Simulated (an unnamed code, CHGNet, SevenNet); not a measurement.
# Ni₃Ge (Pm-3m, No. 221, 4 atoms in the cell; start mp-21008): properties by level of theory

| level (code) | lattice constant a (Å) | formation enthalpy (eV/atom) |
|---|---|---|
| CHGNet 0.3.0 | 3.568 | -0.307 |
| CHGNet-r²SCAN | 3.536 | ? |
| SevenNet-0 | 3.566 | -0.280 |
| r²SCAN (unnamed code) | ? | -0.244 |
| r²SCAN-D4 (unnamed code) | 3.521 | -0.264 |
| r²SCAN+rVV10 (unnamed code) | 3.521 | -0.264 |

### Question
What belongs in the gaps?

### Answer

- CHGNet-r²SCAN, formation enthalpy (eV/atom): -0.273
- r²SCAN (unnamed code), lattice constant a (Å): 3.533

Caveats: the relaxation could not lower the start's symmetry, so the cell can be a saddle point above a distorted one (CHGNet 0.3.0, CHGNet-r²SCAN, SevenNet-0, r²SCAN, r²SCAN-D4, r²SCAN+rVV10). The unnamed code's density-functional and Hartree–Fock values are scalar-relativistic unless marked +SOC, with PAW data made under PBE.

The crystal itself was run without spin with r²SCAN, r²SCAN-D4, r²SCAN+rVV10; a magnetic state was not tried in these runs.

The computed numbers hold no vibrational or temperature effects.

A start named mp-… is a Materials Project structure, which need not be a measured phase.
